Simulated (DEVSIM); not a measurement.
Structure: TiN/Al2O3/p-Ge capacitor, at 300 K.

| layer (left to right) | material | thickness (nm) | Na (cm⁻³) |
|---|---|---|---|
| 1 | Al2O3 | 27.0 | - |
| 2 | Ge | 1500 | 1.6e17 |

Metal gate on the left, work function 4.7 eV. Fixed charge at the semiconductor interface 0 cm⁻² (in units of +e); no interface traps.

The device is made up for the run: typed textbook-type constants, with dimensions and the other settings drawn at random. Values at 300 K.

| parameter | Al2O3 | Ge |
|---|---|---|
| gap (eV) | 6.8 | 0.664 |
| affinity (eV) | 1.35 | 4 |
| permittivity | 9 | 16 |
| Nc (cm⁻³) | - | 1.04e19 |
| Nv (cm⁻³) | - | 6e18 |

Model (solved in DEVSIM): 1D Poisson equation in equilibrium, Boltzmann statistics, complete ionisation; no quantum confinement or tunnelling. Metal contacts follow the ideal Schottky-Mott rule: no Fermi-level pinning, no interface dipoles.

The Al2O3 thickness was swept, all else fixed.

```csv
Al2O3 thickness (μm),capacitance of the dielectric stack (μF/cm²),threshold voltage (band bending 2φF) (V),minimum of the low-frequency capacitance (μF/cm²)
0.011,0.724,0.84,0.179
0.015,0.531,0.94,0.163
0.019,0.419,1.03,0.151
0.023,0.346,1.12,0.141
0.027,0.295,1.21,0.132
0.032,0.249,1.33,0.122
```

From the first row to the last the capacitance of the dielectric stack goes from 0.724 to 0.249. From the first row to the last the threshold voltage (band bending 2φF) goes from 0.84 to 1.33.
